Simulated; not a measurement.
Base system: GaSb in the zinc blende structure (space group F-43m, No. 216; a = 6.2141 Å). Axes: x, y, z lie along the cube axes.

Method: PBE/PAW, scalar-relativistic without spin-orbit coupling, earlier PAW set.

Base values:

```
Item                             Value
-----------------------------  -------
Pressure                       0.0 GPa
Band gap                          zero
Shortest interatomic distance  2.691 Å
```

It is then changed as follows: a pure shear with ε_xy = ε_yx = -0.0048, atoms relaxed at fixed cell.

Task: How does this affect the energy relative to the base?

Result: The energy grows by 0.3 meV/atom.

Task: Estimate the effect on the pressure.

Result: The pressure (mean of the normal stresses, compression positive) is still 0.0 GPa.

Task: Estimate the effect on the band gap.

Result: The band gap remains zero.

Task: How does this affect the shortest interatomic distance?

Result: The shortest interatomic distance falls by 0.004 Å, from 2.691 Å to 2.687 Å.

With Sb present, leaving out spin-orbit coupling can change the band edges. The cells carry an imposed strain or load. Stability against distortions was not tested. All final runs are without spin polarisation. Gaps under 0.05 eV, about the width of the smearing, are given as zero. A zero or small gap of GaSb can be the functional's error rather than a property of the material.
